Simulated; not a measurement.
**The 1x1 (111) surface of rock-salt TiN (cut with top plane Ti)**

The numbers are results of PBE (plane waves to 420 eV, PAW), not measurements.

Slab: 28 atoms, 7.2 Å thick at the start (thin: gaps and levels are the slab's own); k 5x5x1, smearing 0.1 eV, dipole-corrected; 12 atoms held, the rest relaxed; held to the start's symmetry, so lower structures may exist; no spin, no spin-orbit, no U.

- work function of the top face = 4.64 eV
- energy released by relaxation = 0.000 eV
- cost = around 2.8 core-minutes (rough)
